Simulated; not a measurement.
Start from Ta$_{2}$O$_{5}$ (space group C2, No. 5; a = 5.924 Å, b = 5.076 Å, c = 5.749 Å, α = 90.00°, β = 117.45°, γ = 90.00°; a cell from a computed database, its experimental status unchecked).

Perturbation: a hydrostatic pressure of 7.5 GPa.

Levels (PAW): PBEsol (420 eV, no spin-orbit coupling); PBEsol+SOC (420 eV, noncollinear with spin-orbit coupling).

The geometry is relaxed with PBEsol.

```
Property                                Value
--------------------------  -----------------
PBEsol smallest direct gap            2.59 eV
PBEsol band gap                       2.16 eV
PBEsol gap character        indirect, M₂ → V₂
```

**Question.** How does going to PBEsol+SOC change the smallest direct gap, band gap and gap character?

**Answer.** The smallest direct gap drops by 0.15 eV to 2.44 eV; the band gap stays nearly the same, at 2.15 eV; the gap character changes from indirect, M₂ → V₂ to indirect, k = (0.444, 0.444, -0.286) in the run's primitive reciprocal basis → V₂.

Single points use the geometry relaxed with PBEsol. The spin-orbit shifts are approximate. The valence-band maximum with spin-orbit coupling is the highest point found on a 9×9×7 k-mesh, so its exact place and the 0.01 eV difference between the band gaps are not resolved. With Ta present, leaving out spin-orbit coupling can change the band edges. Load acts through the strain it causes; cell and atoms are relaxed under it. No phonon test of stability was made. No other phases were tried under pressure.
